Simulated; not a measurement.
A periodic cell of Ti (hcp) whose third vector is tilted, so that it holds one planar fault; atoms relaxed along the normal.

```yaml
crystal:
  lattice:
    - [2.93946, 0.00000, 0.00000]
    - [1.46973, 5.30562, 0.00000]
    - [1.71469, 2.06140, 15.63444]
  atoms:
    - { symbol: Ti, position: [0.94027, 0.02357, 0.93933] }
    - { symbol: Ti, position: [0.32232, 0.28459, 0.06067] }
    - { symbol: Ti, position: [0.58263, 0.73736, 0.08348] }
    - { symbol: Ti, position: [0.88206, 0.99909, 0.20296] }
    - { symbol: Ti, position: [0.14212, 0.45162, 0.22640] }
    - { symbol: Ti, position: [0.44174, 0.71353, 0.34542] }
    - { symbol: Ti, position: [0.70169, 0.16595, 0.36914] }
    - { symbol: Ti, position: [0.00134, 0.42789, 0.48809] }
    - { symbol: Ti, position: [0.26125, 0.88027, 0.51191] }
    - { symbol: Ti, position: [0.56089, 0.14221, 0.63086] }
    - { symbol: Ti, position: [0.82085, 0.59463, 0.65458] }
    - { symbol: Ti, position: [0.12046, 0.85654, 0.77360] }
    - { symbol: Ti, position: [0.38053, 0.30906, 0.79704] }
    - { symbol: Ti, position: [0.67996, 0.57080, 0.91652] }
```

k-points: Γ-centred 14×8×3 mesh; occupations: Fermi-Dirac, 0.10 eV; spin polarisation not allowed. Scalar-relativistic, no spin-orbit coupling.

Q: By how much is the crystal slipped, and what fault energy does PBE give against the unslipped cell?

A: On the pyramidal I {10-11} plane the upper crystal moved by 1/12 of 1/3<11-20>, a shift of (0.24, 0.00) Å; the fault energy is 82 mJ/m² at the held height of the stack.
